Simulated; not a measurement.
Evanescent states of NaCl (Fm-3m, rock salt, 2 atoms a cell, 21.8 Å³ an atom) along the normal of (111)

Level of theory: r2SCAN (plane waves, PAW).

The gap is the functional's own, uncorrected, and κ follows it; spin-orbit coupling is left out.

Energies count from the valence-band top; κ is the least over a 12×12 mesh across the current.

```json
[
 {"E (eV)": "0.14", "κ (1/Å)": "0.137", "where": "Γ"},
 {"E (eV)": "0.42", "κ (1/Å)": "0.228", "where": "Γ"},
 {"E (eV)": "0.70", "κ (1/Å)": "0.282", "where": "Γ"},
 {"E (eV)": "0.98", "κ (1/Å)": "0.320", "where": "Γ"},
 {"E (eV)": "1.26", "κ (1/Å)": "0.348", "where": "Γ"},
 {"E (eV)": "1.54", "κ (1/Å)": "(withheld)", "where": "Γ"},
 {"E (eV)": "1.82", "κ (1/Å)": "(withheld)", "where": "Γ"},
 {"E (eV)": "2.10", "κ (1/Å)": "(withheld)", "where": "Γ"},
 {"E (eV)": "2.38", "κ (1/Å)": "(withheld)", "where": "Γ"},
 {"E (eV)": "2.66", "κ (1/Å)": "(withheld)", "where": "Γ"},
 {"E (eV)": "2.94", "κ (1/Å)": "(withheld)", "where": "Γ"},
 {"E (eV)": "3.22", "κ (1/Å)": "(withheld)", "where": "Γ"},
 {"E (eV)": "3.50", "κ (1/Å)": "(withheld)", "where": "Γ"},
 {"E (eV)": "3.78", "κ (1/Å)": "(withheld)", "where": "Γ"},
 {"E (eV)": "4.06", "κ (1/Å)": "(withheld)", "where": "Γ"},
 {"E (eV)": "4.34", "κ (1/Å)": "(withheld)", "where": "Γ"},
 {"E (eV)": "4.62", "κ (1/Å)": "0.333", "where": "Γ"},
 {"E (eV)": "4.90", "κ (1/Å)": "0.307", "where": "Γ"},
 {"E (eV)": "5.18", "κ (1/Å)": "0.273", "where": "Γ"},
 {"E (eV)": "5.46", "κ (1/Å)": "0.229", "where": "Γ"},
 {"E (eV)": "5.74", "κ (1/Å)": "0.165", "where": "Γ"}
]
```

Problem. Complete the blanks.

Solution. 
- 1.54, κ (1/Å): 0.369
- 1.82, κ (1/Å): 0.385
- 2.10, κ (1/Å): 0.396
- 2.38, κ (1/Å): 0.402
- 2.66, κ (1/Å): 0.405
- 2.94, κ (1/Å): 0.405
- 3.22, κ (1/Å): 0.402
- 3.50, κ (1/Å): 0.395
- 3.78, κ (1/Å): 0.385
- 4.06, κ (1/Å): 0.372
- 4.34, κ (1/Å): 0.355
